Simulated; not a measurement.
A self-consistent single point of TiNb (Cmmm, 2 atoms in the cell) with the unnamed code

Level of theory: PBEsol, PAW files made with PBE (plane waves; the unnamed code).

This input was run:

Unnamed-code input:
```yaml
crystal:
  lattice:
    - [1.64100500, -2.31804500, 0.00000000]
    - [1.64100500, 2.31804500, 0.00000000]
    - [0.00000000, 0.00000000, 4.64595000]
  atoms:
    - { symbol: Ti, position: [0.50000000, 0.50000000, 0.50000000] }
    - { symbol: Nb, position: [0.00000000, 0.00000000, 0.00000000] }
basis:
  ecutwfc: 420.0
kpoints:
  mp_grid: { grid: [12, 12, 7] }
hamiltonian:
  xc: pbesol
  pseudopotentials: { paw: { folder: ./paw }, kind: paw }
scf:
  occupations: { method: gaussian, width: 0.272 }
output:
  forces: true
  eigenvalues: true
  stress: true
```

Output (repeated stretches shortened):

```
WARN dft: RAYON_NUM_THREADS=1 ignored (pool sized by the plan → 1); use --threads N
Pseudopotentials: kind: paw
Pseudopotential: Ti, paw, valence charge 12
Pseudopotential: Nb, paw, valence charge 13
Crystal: 2 atoms, lattice volume = 35.346 Å³
Basis set: ecut = 420 eV, 709 PW (Γ), exchange–correlation on 40×40×64 points (8 copies of the dense FFT grid, shifted against one another)
Bands: 17, of which v1, the nominal top of the filled ones, is band 13 counted from 1 (12 counted from 0)
Symmetry: 8 space group operations
Space group: Cmmm (ITA 65), of the structure as read, at distance tolerance 3.3e-5 Å
k-points: 172 of 1008
PAW frozen core: Ti, regenerated for the run's functional, and the local potential with it
PAW frozen core: Nb, regenerated for the run's functional, and the local potential with it
Initial density: superposition of atomic densities (chi_scale 0.1, normalization cell, long waves kept (reshape's long-wave potential 0.00 eV rms))
Initial wavefunctions: pseudopotential atomic-orbital guess
Eigensolver: davidson
Functional: x = pbesol(κ = 0.804, μ = 0.12345679012345678), c = pbesol(β = 0.046)
SCF iter   1: F=—  HF=-6970.782369 eV  |F-HF|=—  |Δ(HF+E_count)|=         —  Δρ=1.01e-1  dr2=1.04e1  ethr=3.10e-3  ⟨swp⟩=4.7  Hψ=11557  notcnv=0
all-band conjugate gradients solve this SCF's bands
preconditioner: auto → none
SCF iter   2: F=—  HF=-6970.166903 eV  |F-HF|=—  |Δ(HF+E_count)|=   6.15e-1  Δρ=9.35e-2  dr2=8.69e0  ethr=3.10e-3  ⟨swp⟩=2.7  Hψ=6525  notcnv=0
SCF iter   3: F=—  HF=-6969.412265 eV  |F-HF|=—  |Δ(HF+E_count)|=   7.55e-1  Δρ=2.59e-2  dr2=2.20e-1  ethr=3.10e-3  ⟨swp⟩=2.5  Hψ=5466  notcnv=0
SCF iter   4: F=—  HF=-6969.372541 eV  |F-HF|=—  |Δ(HF+E_count)|=   3.97e-2  Δρ=1.34e-2  dr2=1.91e-1  ethr=8.79e-4  ⟨swp⟩=2.4  Hψ=5929  notcnv=0  defer=1
SCF iter   5: F=—  HF=-6969.354573 eV  |F-HF|=—  |Δ(HF+E_count)|=   1.80e-2  Δρ=2.96e-3  dr2=4.16e-3  ethr=7.63e-4  ⟨swp⟩=1.0  Hψ=3076  notcnv=0  defer=1
SCF iter   6: F=—  HF=-6969.354195 eV  |F-HF|=—  |Δ(HF+E_count)|=   3.79e-4  Δρ=3.66e-4  dr2=8.63e-5  ethr=1.66e-5  ⟨swp⟩=1.7  Hψ=3170  notcnv=0  defer=1
SCF iter   7: F=—  HF=-6969.354197 eV  |F-HF|=—  |Δ(HF+E_count)|=   2.72e-6  Δρ=5.51e-5  dr2=8.65e-7  ethr=3.45e-7  ⟨swp⟩=1.4  Hψ=3041  notcnv=0  defer=1
SCF iter   8: F=-6969.354197 eV  HF=-6969.354197 eV  |F-HF|=5.28e-9  |Δ(HF+E_count)|=   2.10e-8  Δρ=7.55e-6  dr2=1.28e-8  ethr=4.00e-10  ⟨swp⟩=5.8  Hψ=12287  notcnv=0
SCF 1 converged in 8 iterations: F = -6969.354197 eV  dr2 = 1.28e-8
SCF converged after 8 iterations
Free energy (F): -6969.354197 eV
Harris-Foulkes:  -6969.354197 eV  (|F-HF|=5.28e-9)
Internal energy: -6969.226553 eV  (E = F + TS)
E sigma→0 (E₀):  -6969.290375 eV
Entropy (-TS):   -0.127645 eV (-63.822 meV/atom)
Fermi energy:    15.351457 eV
--- Per-component energies (eV) ---
  E_band       = -227.395416
  E_kinetic    = 653.840045
  E_local      = -1521.917240  (includes V_loc(G=0)·N_el)
  E_nonlocal   = 159.017220
  E_hartree    = 559.466032
  E_xc         = -279.577633
  E_vxc        = -344.684025  (∫ρ·V_xc dr)
  E_paw        = -4043.769883  (= ΣΔE_a)
  E_vpaw       = -292.586175  (= ΣTr[D̂ρ^β])
  E_aug_tail   = -0.000037  (compensation charges beyond the density's cutoff)
  E_ewald      = -2496.613150
  E_core_change = 0.328094  (= ΣΔE_core)
  E_smearing   = -0.127645  (= −TS)
  E_closure    = -0.000000  (closes the sum)
  Σ components = -6969.354197   (vs F -6969.354197, Δ=0.00e0)
--- Forces (eV/Å), atoms counted from 1 ---
  atom   1  Ti    -0.00000000    -0.00000000     0.00000000
  atom   2  Nb     0.00000000     0.00000000     0.00000000
  max |Σ_I F_I| component: 6.11e-30 eV/Å
--- Stress (GPa, compression-positive) ---
       -5.584214       0.000000       0.000000
        0.000000      -5.530569       0.000000
        0.000000       0.000000      -5.560125
  P = ⅓ Tr σ = -5.5583 GPa (-55.583 kbar)
  The stress holds the Pulay correction. Without it, at fixed plane waves, as pw.x and ABINIT print it: P = -5.5802 GPa
--- Band table (eV; the first three rows and the last of 172) ---
  k-point 0: bands = ["-40.8638", "-38.7801", "-17.3094", "-17.0265", "-16.9341", "-14.8336", "-14.4050", "-14.1949", "9.4000", "12.1669", "14.1677", "16.0782", "16.0825", "16.1045", "17.0262", "18.0690", "18.1395"]
  k-point 1: bands = ["-40.8631", "-38.7810", "-17.2936", "-17.0252", "-16.9341", "-14.8549", "-14.4071", "-14.1949", "9.5908", "12.1790", "14.2257", "16.0152", "16.0368", "16.2424", "16.6000", "18.0135", "18.1338"]
  k-point 2: bands = ["-40.8618", "-38.7831", "-17.2569", "-17.0223", "-16.9340", "-14.9037", "-14.4118", "-14.1948", "10.1281", "12.1129", "14.3801", "15.6488", "15.7915", "16.0668", "16.7070", "17.8416", "18.1218"]
  k-point 171: bands = ["-40.7516", "-38.5559", "-17.4865", "-17.2471", "-17.1210", "-15.4118", "-14.9137", "-14.7095", "12.4168", "13.2010", "13.7936", "14.6981", "15.8238", "16.9516", "17.0629", "17.5034", "19.3814"]
```

The run converged in 8 iterations.

The starting cell comes from a database of computed structures (which also holds hypothetical and non-ambient phases and stackings), without a prior relaxation at this level. Spin polarisation is off. With a pressure of about -6 GPa the cell is away from its equilibrium volume at this level. The unnamed code's pressure includes its estimate of the finite-basis (Pulay) stress.
